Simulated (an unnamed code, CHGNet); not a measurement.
## KBr (rock salt), {111} plane, cut in the gap of 1.93 Å between Br and K layers, slip along 1/2<110>

One fault in a tilted periodic cell of 12 layers (23.217 Å high, held); atoms relax along the normal alone, which with the held height raises the peaks somewhat. Slip vector 4.739 Å long. Levels: PBE (unnamed code, plane waves, PAW) and the machine-learned potential CHGNet 0.3.0.

No spin-orbit coupling.

```
fraction of slip  CHGNet γ (mJ/m²)  PBE γ (mJ/m²)
----------------  ----------------  -------------
0.000                            0              0
0.056                           11             16
0.111                           41             55
0.167                           78            107
0.222                          117            160
0.278                          154              …
0.333                          185            245
0.389                          208            273
0.444                          222            290
0.500                          226              …
0.556                          222            290
0.611                          208            273
0.667                          185            245
0.722                          154              …
0.778                          117            160
0.833                           78            107
0.889                           41             55
0.944                           11             16
```

Q: Fill in the missing entries.

A: 
- 0.278, PBE γ (mJ/m²): 207
- 0.500, PBE γ (mJ/m²): 296
- 0.722, PBE γ (mJ/m²): 207

At the PBE peak CHGNet gives about three quarters of the PBE energy.
